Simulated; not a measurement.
## Pressure series in Cr3GeN

Base system: Cr₃GeN (space group P-42_1m, No. 113; a = 5.236 Å, c = 3.941 Å; ferrimagnetic).

Cell and atoms are relaxed at each pressure.

Level of theory: PBEsol (plane waves to 420 eV, PAW, no spin-orbit coupling).

Notes on the quantities. enthalpy: H = E + PV relative to the base's energy.

```
change                 enthalpy  lattice parameter a  largest site moment
----------------  -------------  -------------------  -------------------
base                          –              5.236 Å              0.36 μB
pressure 0.3 GPa  +0.02 eV/atom              5.233 Å              0.35 μB
pressure 0.7 GPa  +0.05 eV/atom              5.230 Å              0.33 μB
pressure 1.5 GPa  +0.10 eV/atom              5.224 Å              0.30 μB
pressure 3 GPa    +0.20 eV/atom              5.213 Å              0.24 μB
pressure 5 GPa    +0.33 eV/atom              5.199 Å              0.17 μB
```

The magnetic state is the one reached from the starting moments; the real material's order can differ, and small cells can't hold many antiferromagnetic ones. Load acts through the strain it causes; cell and atoms are relaxed under it. Stability against distortions was not tested. Competing high-pressure phases were not computed. Starting moments died away, wholly or in part, for the base; another magnetic solution may exist.

The program is an electronic-structure code.
